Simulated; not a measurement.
The reference is Al2Cu (space group I4/mcm, No. 140; a = 6.0594 Å, c = 4.8739 Å). Axes: x, y, z lie along a, b, c of the conventional cell.

(Cell as relaxed with PBE.)

Levels (PAW, earlier PAW set): PBE (420 eV, no SOC); r2SCAN (500 eV, without spin-orbit coupling).

Each level relaxes its own structure.

```json
[
 {"base": "volume per atom", "PBE": "14.91 Å³", "r2SCAN": "14.40 Å³"},
 {"base": "lattice parameter a", "PBE": "11.451 bohr", "r2SCAN": "11.350 bohr"},
 {"base": "band gap", "PBE": "zero", "r2SCAN": "zero"}
]
```

It is then changed as follows: the cell is compressed by 0.36 % along x with no lateral relaxation; the atoms relax in the strained cell.

| quantity | PBE | r2SCAN |
|---|---|---|
| energy relative to the base (free energy F) | +0.1 meV/atom | +0.1 meV/atom |
| pressure (mean of the normal stresses, compression positive) | 0.4 GPa | 0.4 GPa |
| shortest interatomic distance | 4.605 bohr | 4.526 bohr |

PBE's shortest interatomic distance lies 0.079 bohr above r2SCAN's (1.7 %); the two agree on the energy relative to the base and pressure. Neither level is exact; r2SCAN is the comparison here, not a measurement.

Without a gap, meshes like the base's 12×12×12 leave anisotropic stresses uncertain by several tenths of a GPa, and small strain energies with them. Stability against distortions was not tested. All final runs are without spin polarisation.
